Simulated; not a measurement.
zinc blende InP, (001) cell, strained to GaSb (held in plane at the lattice of GaSb): strain +4.41 and +4.41 % in plane, -4.80 % along the normal after relaxing.

```xyz
4
Lattice="4.3996 0.0000 0.0000 0.0000 4.3996 0.0000 0.0000 0.0000 5.6731" Properties=species:S:1:pos:R:3 pbc="T T T"
In     0.0000     0.0000     0.0000
P      2.1998     0.0000     1.4183
In     2.1998     2.1998     2.8366
P      0.0000     2.1998     4.2548
```

Levels used, each named beside its values: PBE (plane waves to 420 eV, PAW); r2SCAN (plane waves to 500 eV, PAW); PBE with spin-orbit coupling (plane waves to 420 eV, PAW); HSE06 (plane waves to 420 eV, PAW); HSE06 with spin-orbit coupling (plane waves to 420 eV, PAW). Geometries and values that name no level are of the first. Values not marked SOC have no spin–orbit coupling; PBE gaps are too small against experiment. Its k-point mesh 7×7×6, Fermi–Dirac width 0.01 eV. HSE06 ran on meshes of its own (5×5×4, 4×4×3); its edges and gaps are taken over the mesh and over extra points off it, mostly where PBE has its edges.

All levels ran on one geometry.

```tsv
level	mesh	gap (eV)	valence edge over the mean potential (eV)	conduction edge (eV)
PBE	7×7×6	under 0.05	–	–
r2SCAN	7×7×6	0.38	2.95	3.33
HSE06	5×5×4	[?]	[?]	[?]
PBE+SOC	7×7×6	under 0.05	–	–
HSE06+SOC	4×4×3	[?]	[?]	[?]
```

**Question.** Complete the blanks.

**Answer.** 
- HSE06, gap (eV): 0.66
- HSE06, valence edge over the mean potential (eV): 2.74
- HSE06, conduction edge (eV): 3.40
- HSE06+SOC, gap (eV): 0.66
- HSE06+SOC, valence edge over the mean potential (eV): 2.75
- HSE06+SOC, conduction edge (eV): 3.41
